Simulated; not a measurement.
**VPbO3 (space group P4mm, No. 99; ferromagnetic)**

Space group P4mm (No. 99); a = 3.798 Å, b = 3.798 Å, c = 5.027 Å, α = 90.00°, β = 90.00°, γ = 90.00°

```
atom  site  symmetry       x       y       z
----  ----  --------  ------  ------  ------
V       1a       4mm  0.0000  0.0000  0.5657
Pb      1b       4mm  0.5000  0.5000  0.9860
O       1a       4mm  0.0000  0.0000  0.2375
O       2c      2mm.  0.0000  0.5000  0.6912
```

The values are results of PBE/PAW, no SOC, earlier PAW set, not measurements. Γ-centred 12×12×9 mesh, Fermi–Dirac width 0.05 eV.

```yaml
volume_per_atom: 14.51 Å³
density: 7.01 g/cm³
band_gap: zero
magnetic_state: ferromagnetic
total_energy: -3305.110 eV/atom (σ→0; compares only within this code and set-up)
```

Other magnetic orders, which the real material may have, were not ruled out. No phonon test of stability was made. No Hubbard U is applied, and correlation can decide whether such a compound is a metal.
